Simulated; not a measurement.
BAs (I-4m2), PBE with spin-orbit coupling, rigid bands: Condition of this run: uniaxial stress along [001] of -16 GPa (compression positive) (the target of the relaxation). band gap 0.62 eV, N_c = 2.33e19 cm⁻³ and N_v = 3.98e18 cm⁻³ at 300 K, conductivity masses along y (a = (0.00, 2.36, 2.54) Å; b = (2.36, 0.00, 2.54) Å; c = (2.36, 2.36, 0.00) Å) of 0.372 mₑ (electrons) and 0.300 mₑ (holes). Take k_BT = 0.02585 eV.

Q: Find the intrinsic carrier density and the intrinsic Fermi level.

A: n_i = √(N_c N_v) exp(−E_g/2k_BT) = 9.63e18 × exp(−11.99) = 6.0e13 cm⁻³. The level lies (k_BT/2) ln(N_v/N_c) = -23 meV from mid-gap (positive towards the conduction band). Each 0.1 eV added to the gap lowers n_i by a factor of 6.9.

Q: What built-in voltage has an abrupt junction with N_A = 1e17 and N_D = 1e17 cm⁻³, all dopants ionised?

A: V_bi = E_g/e − (k_BT/e) ln(N_c N_v/(N_A N_D)) = 0.62 − 0.02585 × 9.13 = 0.38 V. It follows the computed gap one for one.

Q: What thermal injection velocity √(2k_BT/πm) limits a ballistic channel along the direction named?

A: 8.82e6 cm/s for electrons and 9.82e6 cm/s for holes, a ratio of √(m_h/m_e) = 0.898, for dilute carriers.

Rigid, parabolic bands with the computed gap; masses take one relaxation time for all states. Geometry: cell and atoms relaxed with PBEsol.
